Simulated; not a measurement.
A periodic model of amorphous Al54O81H2 on monolayer 1H MoS2 (0001): Atoms 1 to 36 are the crystal's; the lateral cell is the crystal's, and c was held. No test for moments was run.

```yaml
crystal:
  lattice:
    - [9.55396, 0.00000, 0.00000]
    - [0.00000, 11.03196, 0.00000]
    - [0.00000, 0.00000, 22.44036]
  atoms:
    - { symbol: Mo, position: [0.00979, 0.17422, 0.08551] }
    - { symbol: Mo, position: [0.17564, 0.42317, 0.08740] }
    - { symbol: Mo, position: [0.00917, 0.67332, 0.08713] }
    - { symbol: Mo, position: [0.17645, 0.92274, 0.08649] }
    - { symbol: Mo, position: [0.34051, 0.17578, 0.08635] }
    - { symbol: Mo, position: [0.51174, 0.42480, 0.08719] }
    - { symbol: Mo, position: [0.34242, 0.67334, 0.08850] }
    - { symbol: Mo, position: [0.50919, 0.92130, 0.08852] }
    - { symbol: Mo, position: [0.67903, 0.17544, 0.08633] }
    - { symbol: Mo, position: [0.84391, 0.42354, 0.08615] }
    - { symbol: Mo, position: [0.67679, 0.67402, 0.08761] }
    - { symbol: Mo, position: [0.84276, 0.92340, 0.08557] }
    - { symbol: S, position: [0.17674, 0.08954, 0.01712] }
    - { symbol: S, position: [0.01057, 0.34203, 0.01667] }
    - { symbol: S, position: [0.17619, 0.58906, 0.01980] }
    - { symbol: S, position: [0.00946, 0.83854, 0.01628] }
    - { symbol: S, position: [0.50937, 0.08980, 0.01885] }
    - { symbol: S, position: [0.34549, 0.34444, 0.01750] }
    - { symbol: S, position: [0.50951, 0.59314, 0.01914] }
    - { symbol: S, position: [0.34559, 0.84002, 0.01966] }
    - { symbol: S, position: [0.84274, 0.09115, 0.01607] }
    - { symbol: S, position: [0.67653, 0.34192, 0.01682] }
    - { symbol: S, position: [0.84219, 0.59179, 0.01755] }
    - { symbol: S, position: [0.67375, 0.84039, 0.01779] }
    - { symbol: S, position: [0.17471, 0.09124, 0.15528] }
    - { symbol: S, position: [0.00917, 0.34006, 0.15574] }
    - { symbol: S, position: [0.17431, 0.58990, 0.15739] }
    - { symbol: S, position: [0.00895, 0.84149, 0.15547] }
    - { symbol: S, position: [0.50872, 0.09343, 0.15549] }
    - { symbol: S, position: [0.34347, 0.34208, 0.15612] }
    - { symbol: S, position: [0.51058, 0.59060, 0.15717] }
    - { symbol: S, position: [0.34005, 0.83967, 0.15701] }
    - { symbol: S, position: [0.84551, 0.09059, 0.15404] }
    - { symbol: S, position: [0.67895, 0.34145, 0.15535] }
    - { symbol: S, position: [0.84429, 0.58956, 0.15589] }
    - { symbol: S, position: [0.67852, 0.84060, 0.15594] }
    - { symbol: Al, position: [0.31544, 0.31095, 0.33188] }
    - { symbol: Al, position: [0.36486, 0.77140, 0.53371] }
    - { symbol: Al, position: [0.47566, 0.97076, 0.82941] }
    - { symbol: Al, position: [0.42254, 0.58591, 0.34814] }
    - { symbol: Al, position: [0.70068, 0.09801, 0.75606] }
    - { symbol: Al, position: [0.24292, 0.32660, 0.67445] }
    - { symbol: Al, position: [0.94458, 0.72744, 0.87582] }
    - { symbol: Al, position: [0.11344, 0.67846, 0.58906] }
    - { symbol: Al, position: [0.75560, 0.13844, 0.31240] }
    - { symbol: Al, position: [0.59641, 0.13773, 0.64912] }
    - { symbol: Al, position: [0.62453, 0.60506, 0.56080] }
    - { symbol: Al, position: [0.45216, 0.83262, 0.33981] }
    - { symbol: Al, position: [0.10186, 0.35780, 0.42416] }
    - { symbol: Al, position: [0.81167, 0.16719, 0.56116] }
    - { symbol: Al, position: [0.48354, 0.52036, 0.69146] }
    - { symbol: Al, position: [0.67567, 0.23125, 0.43909] }
    - { symbol: Al, position: [0.01628, 0.04915, 0.39023] }
    - { symbol: Al, position: [0.48451, 0.72654, 0.75490] }
    - { symbol: Al, position: [0.29070, 0.03270, 0.32301] }
    - { symbol: Al, position: [0.04358, 0.93458, 0.77543] }
    - { symbol: Al, position: [0.74191, 0.94884, 0.41709] }
    - { symbol: Al, position: [0.99806, 0.52152, 0.69577] }
    - { symbol: Al, position: [0.76263, 0.88174, 0.30711] }
    - { symbol: Al, position: [0.76063, 0.40422, 0.63295] }
    - { symbol: Al, position: [0.35861, 0.35539, 0.88526] }
    - { symbol: Al, position: [0.51468, 0.08765, 0.26064] }
    - { symbol: Al, position: [0.19473, 0.67656, 0.73610] }
    - { symbol: Al, position: [0.53090, 0.04404, 0.53137] }
    - { symbol: Al, position: [0.88064, 0.40998, 0.50122] }
    - { symbol: Al, position: [0.26902, 0.87691, 0.66398] }
    - { symbol: Al, position: [0.83687, 0.35079, 0.77527] }
    - { symbol: Al, position: [0.04694, 0.18416, 0.76698] }
    - { symbol: Al, position: [0.77780, 0.87036, 0.69219] }
    - { symbol: Al, position: [0.01048, 0.02567, 0.64051] }
    - { symbol: Al, position: [0.91744, 0.58656, 0.38453] }
    - { symbol: Al, position: [0.17010, 0.65821, 0.39750] }
    - { symbol: Al, position: [0.33814, 0.51871, 0.49152] }
    - { symbol: Al, position: [0.57470, 0.46243, 0.82555] }
    - { symbol: Al, position: [0.33053, 0.59400, 0.87582] }
    - { symbol: Al, position: [0.36568, 0.24193, 0.47562] }
    - { symbol: Al, position: [0.64519, 0.51255, 0.42912] }
    - { symbol: Al, position: [0.01917, 0.82334, 0.47393] }
    - { symbol: Al, position: [0.40752, 0.23785, 0.76021] }
    - { symbol: Al, position: [0.61204, 0.37553, 0.31171] }
    - { symbol: Al, position: [0.10665, 0.39818, 0.57564] }
    - { symbol: Al, position: [0.81842, 0.84915, 0.55913] }
    - { symbol: Al, position: [0.27907, 0.95223, 0.46173] }
    - { symbol: Al, position: [0.71206, 0.84378, 0.80816] }
    - { symbol: Al, position: [0.04081, 0.22608, 0.31751] }
    - { symbol: Al, position: [0.06183, 0.47925, 0.83414] }
    - { symbol: Al, position: [0.24492, 0.80901, 0.86514] }
    - { symbol: Al, position: [0.26753, 0.12130, 0.58326] }
    - { symbol: Al, position: [0.69999, 0.63241, 0.29680] }
    - { symbol: Al, position: [0.25043, 0.09541, 0.85953] }
    - { symbol: O, position: [0.83215, 0.88574, 0.47920] }
    - { symbol: O, position: [0.11439, 0.06871, 0.32265] }
    - { symbol: O, position: [0.78070, 0.78040, 0.87106] }
    - { symbol: O, position: [0.88875, 0.21577, 0.28111] }
    - { symbol: O, position: [0.43127, 0.43326, 0.31772] }
    - { symbol: O, position: [0.30941, 0.71672, 0.35668] }
    - { symbol: O, position: [0.06882, 0.82920, 0.84206] }
    - { symbol: O, position: [0.28148, 0.10400, 0.50482] }
    - { symbol: O, position: [0.74269, 0.41589, 0.82934] }
    - { symbol: O, position: [0.41604, 0.94724, 0.28158] }
    - { symbol: O, position: [0.27747, 0.22120, 0.90137] }
    - { symbol: O, position: [0.06091, 0.58636, 0.33366] }
    - { symbol: O, position: [0.00233, 0.71199, 0.41892] }
    - { symbol: O, position: [0.47659, 0.50016, 0.89074] }
    - { symbol: O, position: [0.39684, 0.37618, 0.51136] }
    - { symbol: O, position: [0.54606, 0.56298, 0.76443] }
    - { symbol: O, position: [0.20945, 0.51478, 0.43037] }
    - { symbol: O, position: [0.43927, 0.91116, 0.50983] }
    - { symbol: O, position: [0.18428, 0.54523, 0.55432] }
    - { symbol: O, position: [0.08970, 0.07062, 0.82234] }
    - { symbol: O, position: [0.16125, 0.83891, 0.72707] }
    - { symbol: O, position: [0.62737, 0.86865, 0.36916] }
    - { symbol: O, position: [0.19514, 0.00238, 0.62524] }
    - { symbol: O, position: [0.32496, 0.95007, 0.87791] }
    - { symbol: O, position: [0.79075, 0.26386, 0.49807] }
    - { symbol: O, position: [0.40658, 0.37727, 0.69657] }
    - { symbol: O, position: [0.56445, 0.19233, 0.72285] }
    - { symbol: O, position: [0.70591, 0.03216, 0.55652] }
    - { symbol: O, position: [0.65448, 0.00940, 0.81737] }
    - { symbol: O, position: [0.52104, 0.81651, 0.82060] }
    - { symbol: O, position: [0.35915, 0.17120, 0.29595] }
    - { symbol: O, position: [0.64581, 0.36186, 0.39466] }
    - { symbol: O, position: [0.30318, 0.69370, 0.80623] }
    - { symbol: O, position: [0.61423, 0.51064, 0.62923] }
    - { symbol: O, position: [0.05513, 0.65729, 0.66305] }
    - { symbol: O, position: [0.97865, 0.57838, 0.88056] }
    - { symbol: O, position: [0.36287, 0.64736, 0.69695] }
    - { symbol: O, position: [0.71598, 0.51637, 0.50256] }
    - { symbol: O, position: [0.22730, 0.46199, 0.86525] }
    - { symbol: O, position: [0.44992, 0.63069, 0.53323] }
    - { symbol: O, position: [0.06459, 0.34445, 0.50323] }
    - { symbol: O, position: [0.98858, 0.76364, 0.54635] }
    - { symbol: O, position: [0.46125, 0.33181, 0.81862] }
    - { symbol: O, position: [0.52626, 0.68785, 0.30530] }
    - { symbol: O, position: [0.72487, 0.11014, 0.39342] }
    - { symbol: O, position: [0.38504, 0.09757, 0.80115] }
    - { symbol: O, position: [0.93036, 0.45001, 0.42499] }
    - { symbol: O, position: [0.00720, 0.21117, 0.39786] }
    - { symbol: O, position: [0.84373, 0.19445, 0.76030] }
    - { symbol: O, position: [0.07810, 0.56280, 0.76419] }
    - { symbol: O, position: [0.73844, 0.60824, 0.37870] }
    - { symbol: O, position: [0.53056, 0.16196, 0.47517] }
    - { symbol: O, position: [0.70921, 0.48260, 0.27707] }
    - { symbol: O, position: [0.28103, 0.27593, 0.40855] }
    - { symbol: O, position: [0.09033, 0.96711, 0.44907] }
    - { symbol: O, position: [0.66404, 0.77133, 0.72996] }
    - { symbol: O, position: [0.68752, 0.01140, 0.27324] }
    - { symbol: O, position: [0.02912, 0.05576, 0.71588] }
    - { symbol: O, position: [0.97493, 0.13355, 0.58739] }
    - { symbol: O, position: [0.88358, 0.94853, 0.36117] }
    - { symbol: O, position: [0.90121, 0.43241, 0.58174] }
    - { symbol: O, position: [0.47262, 0.56108, 0.42372] }
    - { symbol: O, position: [0.68140, 0.01154, 0.68640] }
    - { symbol: O, position: [0.26436, 0.77862, 0.60027] }
    - { symbol: O, position: [0.22978, 0.78328, 0.47639] }
    - { symbol: O, position: [0.27111, 0.70701, 0.92053] }
    - { symbol: O, position: [0.71228, 0.24948, 0.61881] }
    - { symbol: O, position: [0.01471, 0.33955, 0.79922] }
    - { symbol: O, position: [0.68755, 0.74807, 0.57902] }
    - { symbol: O, position: [0.89245, 0.89896, 0.63137] }
    - { symbol: O, position: [0.22137, 0.23239, 0.73635] }
    - { symbol: O, position: [0.14196, 0.35687, 0.31965] }
    - { symbol: O, position: [0.60722, 0.22376, 0.29005] }
    - { symbol: O, position: [0.34679, 0.95508, 0.38840] }
    - { symbol: O, position: [0.42494, 0.88454, 0.70641] }
    - { symbol: O, position: [0.45474, 0.10092, 0.60084] }
    - { symbol: O, position: [0.86505, 0.89449, 0.76240] }
    - { symbol: O, position: [0.10505, 0.42049, 0.65807] }
    - { symbol: O, position: [0.22876, 0.27024, 0.60111] }
    - { symbol: O, position: [0.81260, 0.74721, 0.27822] }
    - { symbol: O, position: [0.83818, 0.43649, 0.70457] }
    - { symbol: H, position: [0.08935, 0.50785, 0.31593] }
    - { symbol: H, position: [0.51260, 0.92114, 0.69284] }
```

Method: PBE, scalar-relativistic without spin-orbit coupling (plane waves to 420 eV, PAW).

The film was packed at random, melted and quenched on the CHGNet potential while the crystal's atoms were held, annealed with the faces free, and all was then relaxed with DFT. O atoms were pushed apart under 1.9 Å during the dynamics, to hinder bonds among them. The hot cell started wider than the set density and was brought back towards it in steps. It is the lowest in DFT energy of 4 quenches. It is a model cell: composition and starting density were chosen by hand. No dispersion term was used.

Cut-offs for bonds: Mo-Mo 3.04 Å, Mo-S 2.67 Å, Mo-Al 2.85 Å, Mo-O 2.42 Å, Mo-H 2.04 Å, S-S 2.46 Å, S-Al 2.49 Å, S-O 2.05 Å, S-H 1.63 Å, Al-Al 2.66 Å, Al-O 2.40 Å, Al-H 1.82 Å, O-O 1.58 Å, O-H 1.16 Å, H-H 0.90 Å. Two cations that share two anions don't count as bonded, nor two that share one unless they lie closer than Mo-Mo 2.95 Å, Mo-S 2.60 Å, Mo-Al 2.77 Å, S-S 2.25 Å, S-Al 2.42 Å, Al-Al 2.59 Å.

Task: Which bonds join crystal and film, and how many per nm² of interface (two interfaces a cell)?

Result: S-Al: 1 (0.5 per nm²).

Task: Give the coordination and bond lengths of the film's atoms.

Result: 
The mean coordination of Al by anions is 4.30 (1 with 3, 38 with 4, 13 with 5, 2 with 6); 1 close contacts or bonds to cations besides, the mean coordination of O comes out as 2.89 (11 with 2, 68 with 3, 2 with 4) and the mean coordination of H is 1.00 (2 with 1). The mean Al-O bond is 1.824 Å (spread 0.102 Å, 232 counted). The mean O-H bond is 0.985 Å (spread 0.006 Å, 2 counted). The bond angle at Al is mean 107.9°, spread 19.8°. The bond angle at O is mean 116.3°, spread 17.5°.
